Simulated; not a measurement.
The starting structures come from a database of crystals and need not be the phases stable at ambient conditions.

 Where the default PAW files enter, the runs use the earlier of the program's two default sets.

```yaml
crystal:
  lattice:
    - [5.26944, 0.00000, 0.00000]
    - [-2.63472, 4.56347, 0.00000]
    - [2.63472, 1.52116, 4.63437]
  atoms:
    - { symbol: Li, position: [0.50000, 0.75000, 0.75000] }
    - { symbol: Li, position: [0.50000, 0.25000, 0.25000] }
    - { symbol: Nb, position: [0.00000, 0.50000, 0.50000] }
    - { symbol: Nb, position: [0.00000, 0.00000, 0.00000] }
    - { symbol: O, position: [0.50000, 0.62963, 0.25000] }
    - { symbol: O, position: [0.50000, 0.37037, 0.75000] }
    - { symbol: O, position: [0.12036, 0.87037, 0.25000] }
    - { symbol: O, position: [0.87964, 0.12964, 0.75000] }
    - { symbol: O, position: [0.87964, 0.25000, 0.25000] }
    - { symbol: O, position: [0.12037, 0.75000, 0.75000] }
```

Space group of this cell: R-3c, the paraelectric high-temperature phase of LiNbO3, not the ferroelectric R3c ground state. The cell is taken as given; by r2SCAN its mean pressure is -9.4 GPa.

The current runs along the normal of the first two printed vectors, the (001) plane. All runs by the program, plane waves and PAW, without spin-orbit coupling; the base is r2SCAN.

| run | mean pressure (GPa) | gap (eV) | mid-gap κ (1/Å) |
|---|---|---|---|
| base | -9.4 | 2.81 | 0.296 |
| all lengths scaled by 0.98 | 3.4 | 3.04 | 0.303 |
| all lengths scaled by 1.02 | -18.9 | (withheld) | (withheld) |
| lda in place of r2scan | -14.8 | (withheld) | (withheld) |
| lengths across the current scaled by 0.98, ions clamped | -1.1 | 2.94 | 0.300 |
| lengths across the current scaled by 1.02, ions clamped | -16.1 | 2.67 | 0.292 |
| lengths along the current scaled by 0.97, ions clamped | -3.7 | 2.93 | 0.301 |
| lengths along the current scaled by 1.03, ions clamped | -14.3 | 2.66 | 0.291 |
| pbesol in place of r2scan | -10.1 | (withheld) | (withheld) |

Question: Complete the blanks.

Answer: 
- all lengths scaled by 1.02, gap (eV): 2.58
- all lengths scaled by 1.02, mid-gap κ (1/Å): 0.288
- lda in place of r2scan, gap (eV): 2.37
- lda in place of r2scan, mid-gap κ (1/Å): 0.264
- pbesol in place of r2scan, gap (eV): 2.39
- pbesol in place of r2scan, mid-gap κ (1/Å): 0.266
